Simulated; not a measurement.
Start from CdS in the wurtzite structure (space group P6_3mc, No. 186; a = 4.196 Å, c = 6.830 Å). Axes: x lies along a and z along c of the hexagonal cell.

Level of theory: PBE (PAW, without spin-orbit coupling).

For the base:

| Quantity | Value |
|---|---|
| Band gap | 1.11 eV |
| Electron mass | 0.12 mₑ along c, 0.13 mₑ across (at Γ) |

The change: a pure shear with ε_xz = ε_zx = 0.0176; the atoms relax in the strained cell.

### Question
What does the calculation give for the band gap, electron mass and energy relative to the base after the change?

### Answer
The band gap decreases by 0.04 eV to 1.07 eV; the electron mass goes from 0.12 mₑ along c, 0.13 mₑ across (at Γ) to 0.12 mₑ along z, 0.13 mₑ across (at Γ); the energy rises by 1.5 meV/atom.

Masses are band curvatures over ±0.01 Å⁻¹ around the edge. Whether these cells are dynamically stable was not tested.
